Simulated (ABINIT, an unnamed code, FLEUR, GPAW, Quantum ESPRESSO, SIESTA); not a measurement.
## Code comparison for SrMg6Ga (Amm2, 8 atoms in the cell)

Self-consistent single point.

```
CELL_PARAMETERS angstrom
      4.97970     0.00000     0.00000
      0.00000     3.08312     6.74031
      0.00000    -3.08312     6.74031
ATOMIC_POSITIONS crystal
  Sr 0.50000 0.19962 0.19962
  Mg 0.50000 0.69344 0.17748
  Mg 0.50000 0.17748 0.69344
  Mg 0.00000 0.81899 0.32757
  Mg 0.00000 0.32757 0.81899
  Mg 0.00000 0.36902 0.36902
  Mg 0.00000 0.79617 0.79617
  Ga 0.50000 0.61770 0.61770
```

All programs got the same cell, k-point mesh and kind of occupations (in the unnamed code's words: kpoints.mp_grid.grid = 4 3 3; scf.occupations.method = fermi_dirac; scf.occupations.width = 0.1 eV); potentials, basis and cutoffs are each program's usual ones.

```
code                                                                                                                                      model  pressure (GPa)  largest force (eV/Å)  k-points         cutoff
----------------  -----------------------------------------------------------------------------------------------------------------------------  --------------  --------------------  --------  -------------
Quantum ESPRESSO                                                          PBEsol, PseudoDojo standard norm-conserving (PBESOL) pseudopotentials           -0.89                 0.069        12          85 Ry
ABINIT                                                           PBEsol, norm-conserving pseudopotentials (PseudoDojo nc-sr-04 PBEsol standard)           -0.89                 0.069        12          42 Ha
FLEUR                                                                           PBEsol, all-electron FLAPW (FLEUR), scalar-relativistic valence               –                 0.067        12  Kmax 4 1/bohr
SIESTA            GGA PBEsol, numerical atomic orbitals DZP, PseudoDojo PBEsol standard norm-conserving potentials (rewritten from UPF to PSML)            1.38                 0.220        20    grid 400 Ry
GPAW                                                                                      PBEsol, GPAW PAW datasets PBEsol (made by gpaw-setup)           -0.80                 0.078        12         800 eV
unnamed                                                                                                         PBEsol, PAW files made with PBE           -0.91                 0.068        12         420 eV
```

Size of the force on each atom (eV/Å):

```
code                Sr1    Mg2    Mg3    Mg4    Mg5    Mg6    Mg7    Ga8
----------------  -----  -----  -----  -----  -----  -----  -----  -----
Quantum ESPRESSO  0.063  0.006  0.006  0.044  0.044  0.006  0.069  0.062
ABINIT            0.063  0.006  0.006  0.044  0.044  0.006  0.069  0.062
FLEUR             0.064  0.006  0.006  0.044  0.044  0.003  0.067  0.062
SIESTA            0.108  0.155  0.155  0.176  0.176  0.186  0.004  0.220
GPAW              0.058  0.011  0.011  0.033  0.033  0.007  0.065  0.078
unnamed           0.065  0.007  0.007  0.045  0.045  0.004  0.068  0.057
```

A dash marks a value that a program does not give, or that is left out as unsure.

The spread over the programs that give each value: pressure within 2.29 GPa; largest force within 0.153 eV/Å.

The starting cell comes from a database of computed structures (which also holds hypothetical and non-ambient phases and stackings), without a prior relaxation at this level. Its lattice was rescaled by a random factor within 2.5 % of one. On the unnamed code's run: Without a gap this mesh is coarse (it stands for a supercell whose shortest vector is 18 Å).

Problem. Why do the programs differ, and what cannot be compared?

Solution. Differences of this kind can come from the potentials, where these differ, and from what each basis and cutoff leave unconverged. The valence holds different numbers of electrons (Quantum ESPRESSO 83, ABINIT 83, FLEUR 83, SIESTA 83, GPAW 73, the unnamed code 83). The zero of total energies and Fermi levels follows the potentials and each program's conventions, so they are not compared here. SIESTA uses small atom-centred bases, whose incompleteness enters pressures, forces and empty levels differently from a plane-wave cutoff. FLEUR treats all electrons, but the usual bases taken here (sphere radii, linearisation, local orbitals, empty states) were not tested for convergence, so the values are no reference for the others. The unnamed code's pressure is given at a fixed set of plane waves, as the other plane-wave codes print theirs. The pressure of SIESTA (cutoff grid 400 Ry) stands apart; its basis, cutoff or potentials may be behind it, which these runs do not show. The programs reduce the same mesh by symmetry to different extents, which changes the work and not the result.

Left out of this page: CP2K (unsound by tests on forces, stress, charge or solver warnings); Elk (not drawn, or without a comparable value).

Keys are those of the unnamed code.
